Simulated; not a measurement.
# ZrGe with two functionals, pressure 15 GPa

Consider ZrGe (space group Pnma, No. 62; a = 7.1087 Å, b = 3.9407 Å, c = 5.4255 Å; a cell from a computed database, its experimental status unchecked).

(Cell as relaxed with PBE.)

Levels (PAW, earlier PAW set): PBE (420 eV, spin-orbit coupling left out); r2SCAN (500 eV, no SOC).

Each level relaxes its own structure.

```json
[
 {"base": "volume per atom", "PBE": "19.00 Å³", "r2SCAN": "18.80 Å³"},
 {"base": "band gap", "PBE": "zero", "r2SCAN": "zero"}
]
```

It is then changed as follows: a hydrostatic pressure of 15 GPa.

```tsv
quantity	PBE	r2SCAN
shortest interatomic distance	2.563 Å	2.546 Å
band gap	zero	zero
```

PBE's shortest interatomic distance lies 0.017 Å above r2SCAN's (0.7 %); the two agree on the band gap. Neither level is exact; r2SCAN is the comparison here, not a measurement.

Load acts through the strain it causes; cell and atoms are relaxed under it. Stability against distortions was not tested. Competing high-pressure phases were not computed. All final runs are without spin polarisation.
